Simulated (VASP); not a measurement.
**SrO: energy against strain**

SrO (rock salt, Fm-3m, 16.915 Å³/atom and stress up to 0.08 GPa in the relaxed cell, cube axes along x, y and z) under a strain ε along a cube axis (axis z), the other axes held. PBEsol in VASP (plane waves, PAW), 600 eV, 10×10×10 Γ-centred mesh, Gaussian smearing 0.05 eV; ions are relaxed, or left where forces stay under 0.02 eV/Å, within the symmetry of each cell.

Here s stands for strain and y for E less E0.

```csv
strain (%),E less E0 (meV/atom)
-3.00,?
-1.50,2.51
-1.00,1.13
-0.50,0.30
0.00,0.00
0.50,0.19
1.00,0.84
1.50,1.91
```

The 7 complete rows are fitted with a parabola, y against s. Least squares gives y = 0.000 - 0.1779·s + 0.9824·s². Residuals (row less fit): 0.033, -0.030, -0.035, 0.000, 0.033, 0.035, -0.034; standard error 0.041 (degrees of freedom: 4). Twice the quadratic coefficient over the volume, 2 × 0.9824 meV × 10⁴ × 0.1602 / 16.915 Å³, is the elastic constant C11 = 186 ± 3 GPa (± standard error of the fit, which holds the terms cut off).

Question: Estimate the missing y (s = -3.00); what did the run itself give?

Answer: y = 0.000 - 0.1779 × (-3.0) + 0.9824 × (-3.0)² = 9.375 meV/atom. The calculation gives 10.37 meV/atom, 0.995 meV/atom above the prediction (9.6 % of the range of y in the table). The row lies outside the fitted rows, so this is an extrapolation. From the scatter of the fitted rows alone, a prediction at this place has a standard error of 0.156 meV/atom, so the miss is 6.4 times that.

A polynomial of degree 3 through the 12 other runs of the series gives 10.33 there, so most of the miss is curvature that the fit leaves out. Rows are the converged runs of the series near zero and its far end, less any whose ions stayed unrelaxed beside relaxed ones; series whose fitted rows scatter by over a few per cent of the range, as at a crossing or softening among them, aren't shown in this form. Most that stay on the fit to the last digits aren't either.
